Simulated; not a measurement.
# SnSe2 with two functionals, uniaxial stress, 1 GPa tension along z

The reference is SnSe2 in the CdI2 type structure (space group P-3m1, No. 164; a = 3.840 Å, c = 6.006 Å; layered, stacked along the Cartesian z axis). Axes: x lies along a and z along c of the hexagonal cell.

(Cell as relaxed with PBE-D3(BJ).)

Levels (PAW): PBE-D3(BJ) (420 eV, no spin-orbit coupling); r2SCAN+rVV10 (500 eV, scalar-relativistic without spin-orbit coupling).

Each level relaxes its own structure.

```tsv
base	PBE-D3(BJ)	r2SCAN+rVV10
volume per atom	25.57 Å³	26.33 Å³
lattice parameter a	3.840 Å	3.826 Å
band gap	0.36 eV	0.94 eV
```

It is then changed as follows: uniaxial stress, 1 GPa tension along z, with the cell and atoms free to relax against it.

| quantity | PBE-D3(BJ) | r2SCAN+rVV10 |
|---|---|---|
| band gap | 0.60 eV | [?] |
| smallest direct gap | 1.14 eV | [?] |
| energy relative to the base (free energy F) | +4.2 meV/atom | [?] |

Predict the r2SCAN+rVV10 column.


- band gap, r2SCAN+rVV10: 0.95 eV
- smallest direct gap, r2SCAN+rVV10: 1.42 eV
- energy relative to the base (free energy F), r2SCAN+rVV10: +5.3 meV/atom

PBE-D3(BJ)'s band gap lies 0.35 eV below r2SCAN+rVV10's; PBE-D3(BJ)'s smallest direct gap lies 0.274 eV below r2SCAN+rVV10's; PBE-D3(BJ)'s energy relative to the base lies 1.1 meV/atom below r2SCAN+rVV10's. Neither level is exact; r2SCAN+rVV10 is the comparison here, not a measurement.

Load acts through the strain it causes; cell and atoms are relaxed under it. Beyond what the load breaks, stability against distortions was not tested.
